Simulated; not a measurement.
(BAs)4/(GaN)5 zinc blende (111) superlattice on GaN (GaN held in this type, which need not be the stable form)

A (111) superlattice of 4 double layers of BAs and 5 of GaN (both in the zinc blende type), in-plane lattice that of GaN; the cell holds B4As4Ga5N5 (GaN held in this type, which need not be the stable form).

These are PBE (plane waves to 420 eV, PAW) values and carry that method's errors. Scalar-relativistic, without spin–orbit coupling; PBE gaps are too small against experiment. Its k-point mesh 9×9×1, Fermi–Dirac width 0.01 eV.

In the relaxation the stack came apart between the As and Ga planes: no Ga–As bonds are left there, and only the N–B interface stays bonded. The period, band overlap and slopes below are those of this cleaved stack, not of a fully bonded superlattice.

The period comes out as 27.09 Å, the in-plane lattice vector comes out as 3.216 Å and the strain of bulk BAs held on this lattice, in plane and along the normal is -5.42 %, then +1.30 %. The PBE gap of the superlattice over the mesh and listed points off it is closed, bands overlapping by 1.9 eV and the slope of the mean potential energy in BAs comes out as +7.9 MV/cm × e. The slope of the mean potential energy in GaN is -4.6 MV/cm × e.

```
CELL_PARAMETERS angstrom
      3.21632     0.00000     0.00000
     -1.60816     2.78542     0.00000
      0.00000     0.00000    27.09187
ATOMIC_POSITIONS crystal
  B  0.00000 0.00000 0.99274
  As 0.00000 0.00000 0.06888
  B  0.33333 0.66667 0.09637
  As 0.33333 0.66667 0.17265
  B  0.66667 0.33333 0.20066
  As 0.66667 0.33333 0.27696
  B  0.00000 0.00000 0.30573
  As 0.00000 0.00000 0.38159
  Ga 0.33333 0.66667 0.51311
  N  0.33333 0.66667 0.58799
  Ga 0.66667 0.33333 0.61142
  N  0.66667 0.33333 0.68456
  Ga 0.00000 0.00000 0.70833
  N  0.00000 0.00000 0.78143
  Ga 0.33333 0.66667 0.80527
  N  0.33333 0.66667 0.87843
  Ga 0.66667 0.33333 0.90208
  N  0.66667 0.33333 0.97581
```
